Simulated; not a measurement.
Worked example: phonon calculation (2×2×2 q-mesh) of Ca2Si (Fm-3m, 3 atoms in the cell).

Method of the run: LDA (PW92), default PAW files made with PBE (plane waves).

```
CELL_PARAMETERS angstrom
      0.00000     3.56731     3.56731
      3.56731     0.00000     3.56731
      3.56731     3.56731     0.00000
ATOMIC_POSITIONS crystal
  Ca 0.75000 0.75000 0.75000
  Ca 0.25000 0.25000 0.25000
  Si 0.00000 0.00000 0.00000
```

Reference input (self-consistent single point, DFT, LDA (PW92), plane waves, default PAW files made with PBE): basis.ecutwfc = 420 eV; kpoints.mp_grid.grid = 6 6 6; hamiltonian.xc = lda; hamiltonian.pseudopotentials = {kind: paw} (the program's default PAW files); scf.occupations.method = fermi_dirac; scf.occupations.width = 0.05 eV. This run's input differs from it in these lines:

```diff
@@ -20,8 +20,8 @@
   occupations:
-    method: fermi_dirac
-    width: 0.05 eV
-output:
-  forces: true
-  eigenvalues: true
-  stress: true
+    method: fixed
+phonons:
+  method: dfpt
+  qmesh: [2, 2, 2]
+  dielectric: true
+  rigid_motions: translations
```

Log, with long lists cut:

```
SCF iter   1: F=—  HF=-4155.296326 eV  |F-HF|=—  |Δ(HF+E_count)|=         —  Δρ=4.47e-3  dr2=1.51e-2  ethr=1.77e-3  ⟨swp⟩=4.0  Hψ=3498  notcnv=0  defer=45
all-band conjugate gradients solve this SCF's bands
preconditioner: auto → none
SCF iter   2: F=—  HF=-4155.294198 eV  |F-HF|=—  |Δ(HF+E_count)|=   2.13e-3  Δρ=2.10e-3  dr2=2.32e-3  ethr=6.27e-5  ⟨swp⟩=2.6  Hψ=1322  notcnv=0  defer=91
SCF iter   3: F=—  HF=-4155.294131 eV  |F-HF|=—  |Δ(HF+E_count)|=   6.67e-5  Δρ=5.55e-4  dr2=3.87e-4  ethr=9.65e-6  ⟨swp⟩=2.0  Hψ=1006  notcnv=0  defer=91
SCF iter   4: F=—  HF=-4155.294065 eV  |F-HF|=—  |Δ(HF+E_count)|=   6.65e-5  Δρ=1.15e-4  dr2=2.81e-5  ethr=1.61e-6  ⟨swp⟩=2.0  Hψ=1009  notcnv=0  defer=72
SCF iter   5: F=—  HF=-4155.294058 eV  |F-HF|=—  |Δ(HF+E_count)|=   7.17e-6  Δρ=1.87e-5  dr2=3.62e-7  ethr=1.17e-7  ⟨swp⟩=2.0  Hψ=919  notcnv=0  defer=19
SCF iter   6: F=—  HF=-4155.294058 eV  |F-HF|=—  |Δ(HF+E_count)|=   7.03e-7  Δρ=1.72e-6  dr2=2.32e-9  ethr=1.51e-9  ⟨swp⟩=2.0  Hψ=906  notcnv=0  defer=9
SCF iter   7: F=-4155.294058 eV  HF=-4155.294058 eV  |F-HF|=2.73e-12  |Δ(HF+E_count)|=   1.10e-9  Δρ=2.49e-7  dr2=1.95e-11  ethr=1.00e-12  ⟨swp⟩=8.0  Hψ=5714  notcnv=0
SCF 1 converged in 7 iterations: F = -4155.294058 eV  dr2 = 1.95e-11
DFPT response loops at Γ: preconditioner auto → Resta (q_TF=auto, 2.186 Å⁻¹)  ε∞=11.1 (no band partly filled) …
── the response to a field inside a basis, on 8×8×8 k-points: an SCF that follows is theirs, and a resumed run solves both again ──
Crystal: 3 atoms, lattice volume = 90.793 Å³
Bands: 13, of which v1, the nominal top of the filled ones, is band 12 counted from 1 (11 counted from 0)
k-points: 60
Initial density: handed on by an earlier stage of this run
Initial wavefunctions: pseudopotential atomic-orbital guess (no wavefunctions were taken with the density)
Eigensolver: Dense (60 Hₖ)
   [... lines left out ...]
WARN: field response: ε∞ stands inside a basis, on 8×8×8 points …
Free energy (F): -4155.294058 eV
Fermi energy:    4.994538 eV
   [... lines left out ...]
  largest difference from the sums on the solved wave vectors: F 7.44e-2 eV, S 1.07e-4 and C_V 3.22e-5 eV/K
  zero-point energy: 0.091264 eV/cell   skipped modes (ω ≤ 0): 3   left out of the sums: 8.14e-5 of the cell's modes …
```

The run solved two SCFs, which took 11 iterations in all; the first converged in 7. 

Summary of the result:
Free energy E − TS (on the zero of these files): -4155.2941 eV
Top of the valence band (on the code's own zero): 4.99 eV
Gap on the k-point mesh: 0.49 eV
Zone-centre frequencies (cm⁻¹; negative means imaginary): 0, 0, 0, 183, 183, 183, 208, 208, 208
ε∞ from the field response on 8×8×8 k-points (not the input's 6×6×6), which may be far from converged in small-gap cells (xx, yy, zz): 12.9, 12.9, 12.9
Born charges (mean of the diagonal, e): Ca 1.89, Ca 1.89, Si -3.77

The starting cell comes from a database of computed structures (which also holds hypothetical and non-ambient phases and stackings), without a prior relaxation at this level. Its lattice was rescaled by up to half a per cent. The frequencies listed for the zone centre hold no LO-TO term.

Cost on one core of a shared machine: roughly 70 s.

Keys are those of the program.
